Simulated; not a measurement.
Consider an ordered model cell of ZnInGaO4 (space group R3m, No. 160), with Ga and Zn in separate layers; in the real crystal they share their sites at random.

```xyz
7
Lattice="1.6555 0.9558 8.5874 -1.6555 0.9558 8.5874 0.0000 -1.9116 8.5874" Properties=species:S:1:pos:R:3 pbc="T T T"
In     0.0000     0.0000    25.6832
Ga     0.0000     0.0000     5.4847
Zn     0.0000     0.0000    20.1271
O      0.0000     0.0000     3.5170
O      0.0000     0.0000    22.6441
O      0.0000     0.0000     7.4355
O      0.0000     0.0000    18.1573
```

Cartesian axes are those of the cell as printed.

Method: plane-wave PAW DFT at the r2SCAN level (unnamed code 500 eV), no spin-orbit coupling, earlier PAW set.

Base values:

* **Pressure**: 0.00 GPa

Modification: tensile biaxial strain of 1.00 % in the plane normal to [001], as in epitaxy on a mismatched substrate; the out-of-plane cell vector and the atoms relax.

### Question
What happens to the pressure and out-of-plane strain?

### Answer
The pressure (mean of the normal stresses, compression positive) goes from zero to -1.82 GPa; the out-of-plane strain comes out as -0.96 %.

No phonon test of stability was made.
